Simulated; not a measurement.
**Cd, response to strain**

Take Cd in the hcp (Mg type) structure (space group P6_3/mmc, No. 194; a = 3.029 Å, c = 5.759 Å; relaxed with 0.1 eV smearing) as the base. Axes: x lies along a and z along c of the hexagonal cell.

Strains are applied to the cell and any free atomic positions relax; under biaxial strain the out-of-plane vector relaxes too.

Levels (PAW): PBE (420 eV, no spin-orbit coupling); r2SCAN (500 eV, spin-orbit coupling left out); PBE+SOC (420 eV, noncollinear with spin-orbit coupling).

Pressures by level, all at the geometries relaxed with PBE:

```json
[
 {"case": "base", "PBE": "0.0 GPa", "r2SCAN": "-2.3 GPa", "PBE+SOC": "-0.1 GPa"},
 {"case": "biaxial strain +0.62 %, plane normal [001], relaxed out of plane", "PBE": "-0.3 GPa", "r2SCAN": "[?]", "PBE+SOC": "-0.4 GPa"},
 {"case": "biaxial strain +1.18 %, plane normal [001], relaxed out of plane", "PBE": "-0.5 GPa", "r2SCAN": "[?]", "PBE+SOC": "-0.6 GPa"},
 {"case": "uniaxial strain ε_zz = +0.44 %", "PBE": "-0.1 GPa", "r2SCAN": "[?]", "PBE+SOC": "-0.3 GPa"},
 {"case": "tensor shear ε_xz = +0.73 %", "PBE": "0.0 GPa", "r2SCAN": "-2.3 GPa", "PBE+SOC": "-0.1 GPa"},
 {"case": "strain tensor (xx, yy, zz, yz, xz, xy) = (−0.45, −0.77, +0.38, −0.07, +0.83, +0.24) %", "PBE": "0.5 GPa", "r2SCAN": "[?]", "PBE+SOC": "0.4 GPa"}
]
```

Question: Complete the table.

Answer: 
- biaxial strain +0.62 %, plane normal [001], relaxed out of plane, r2SCAN: -2.6 GPa
- biaxial strain +1.18 %, plane normal [001], relaxed out of plane, r2SCAN: -2.8 GPa
- uniaxial strain ε_zz = +0.44 %, r2SCAN: -2.4 GPa
- strain tensor (xx, yy, zz, yz, xz, xy) = (−0.45, −0.77, +0.38, −0.07, +0.83, +0.24) %, r2SCAN: -1.8 GPa

Single points use the geometry relaxed with PBE. Their cutoffs differ, which shifts pressures a little. Differences between runs with and without spin-orbit coupling are approximate. No phonon test of stability was made.
